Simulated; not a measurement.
## Hypothetical Fm-3m WSe2: pressure series

Take WSe$_{2}$ (space group Fm-3m, No. 225; ferromagnetic; a hypothetical phase, not in the database extracts checked) as the base.

```cif
data_Se8W4
_chemical_formula_sum 'W4 Se8'
_space_group_name_H-M_alt 'Fm-3m'
_space_group_IT_number 225
_space_group_name_Hall '-F 4 2 3'
_cell_length_a 6.26583
_cell_length_b 6.26583
_cell_length_c 6.26583
_cell_angle_alpha 90.000
_cell_angle_beta 90.000
_cell_angle_gamma 90.000
loop_
_atom_site_label
_atom_site_type_symbol
_atom_site_symmetry_multiplicity
_atom_site_Wyckoff_symbol
_atom_site_fract_x
_atom_site_fract_y
_atom_site_fract_z
_atom_site_occupancy
W1 W 4 a 0.00000 0.00000 0.00000 1
Se1 Se 8 c 0.25000 0.25000 0.25000 1
```
(The calculation used a cell of 3 atoms; values per cell refer to that cell.)

Cell and atoms are relaxed at each pressure.

The values are results of PBE, spin-orbit coupling left out, not measurements.

Two rows of this table had their results exchanged by mistake.

| pressure | volume per atom (Å³) | shortest distance (Å) | band gap |
|---|---|---|---|
| pressure −2 GPa | 20.88 | 2.730 | zero |
| pressure −1 GPa | 20.69 | 2.722 | zero |
| pressure 1.8 GPa | 20.19 | 2.699 | zero |
| pressure 4.2 GPa | 15.92 | 2.494 | zero |
| pressure 9 GPa | 19.09 | 2.650 | zero |
| pressure 18 GPa | 17.97 | 2.596 | zero |
| pressure 30 GPa | 16.81 | 2.540 | zero |
| pressure 45 GPa | 19.80 | 2.682 | zero |
| pressure 60 GPa | 15.22 | 2.457 | zero |

Task: Which two?

Result: The rows for pressure 4.2 GPa and pressure 45 GPa: the volume has to fall steadily with pressure, so 19.80 Å³ belongs to pressure 4.2 GPa and 15.92 Å³ to pressure 45 GPa.

Other magnetic orders, which the real material may have, were not ruled out. Load acts through the strain it causes; cell and atoms are relaxed under it. Stability against distortions was not tested. No other phases were tried under pressure. Seeded moments were not kept for pressure 18 GPa, pressure 30 GPa, pressure 45 GPa and pressure 60 GPa.
